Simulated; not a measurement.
**A constructed model of the (000-1) surface of wurtzite ZnO (in the relaxation 2 O–O bonds formed), O-terminated, 2x2 O adatom at T4 (bottom of the slab: 2 H on 4 bottom sites)**

These are PBE (plane waves to 420 eV, PAW) values and carry that method's errors.

Model: 43-atom slab, 14.2 Å thick at the start with caps and adatoms, 4x4x1 mesh, Fermi-Dirac 0.025 eV, dipole correction, 8 atoms held, the rest relaxed; start symmetry kept, larger cells not searched; no spin, no spin-orbit, no U. In PBE it lies 0.27 eV a 1x1 cell over the lowest computed structure of the same composition (2x2 O adatom at T1, spin-polarised start).

```json
{
 "gap_of_the_slab_on_its_k_mesh": "0.46 eV",
 "highest_filled_level_below_the_top_vacuum_level": "6.14 eV",
 "energy_released_by_relaxation": "3.18 eV",
 "cost": "very roughly 60 core-minutes"
}
```
